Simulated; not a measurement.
Starting structure for a constructed model of the (0001) surface of hcp Ru, p(2x2) surface alloy, Zn on one Ru site of the top plane (bottom of the slab: a bare face, its two planes held).

```
CELL_PARAMETERS angstrom
      5.44280     0.00000     0.00000
     -2.72140     4.71360     0.00000
      0.00000     0.00000    27.00000
ATOMIC_POSITIONS crystal
  Ru 0.33333 0.16667 0.30191
  Ru 0.33333 0.66667 0.30191
  Ru 0.83333 0.16667 0.30191
  Ru 0.83333 0.66667 0.30191
  Ru 0.16667 0.33333 0.38142
  Ru 0.16667 0.83333 0.38142
  Ru 0.66667 0.33333 0.38142
  Ru 0.66667 0.83333 0.38142
  Ru 0.33333 0.16667 0.46092
  Ru 0.33333 0.66667 0.46092
  Ru 0.83333 0.16667 0.46092
  Ru 0.83333 0.66667 0.46092
  Ru 0.16667 0.33333 0.54042
  Ru 0.16667 0.83333 0.54042
  Ru 0.66667 0.33333 0.54042
  Ru 0.66667 0.83333 0.54042
  Ru 0.33333 0.16667 0.61992
  Ru 0.33333 0.66667 0.61992
  Ru 0.83333 0.16667 0.61992
  Ru 0.83333 0.66667 0.61992
  Zn 0.16667 0.33333 0.69809
  Ru 0.16667 0.83333 0.69809
  Ru 0.66667 0.33333 0.69809
  Ru 0.66667 0.83333 0.69809
```

These are PBE (plane waves to 420 eV, PAW) values and carry that method's errors.

Set-up: 24 atoms, 10.7 Å thick at the start; mesh 8x8x1; 0.1 eV smearing; dipole correction on; 8 atoms held, the rest relaxed; start symmetry kept, larger cells not searched; no spin, no spin-orbit, no U. Held atoms (counted from 1): 1, 2, 3, 4, 5, 6, 7, 8.

Problem. Which atoms move most when this structure relaxes, how far, and what energy is gained?

Solution. the energy falls by 0.16 eV. It is one candidate, not shown to be the stable structure of the face. Moves over a fifth of the largest (Å, atoms counted from 1):

```json
[
 {"atom": "Zn21", "Δx": "0.00", "Δy": "0.00", "Δz": "0.24"}
]
```

Path of the relaxation:

```tsv
step	E − E_final (eV)	largest force component (eV/Å)
1	0.159	1.048
2	0.026	0.387
3	0.001	0.049
4	0.000	0.013
```
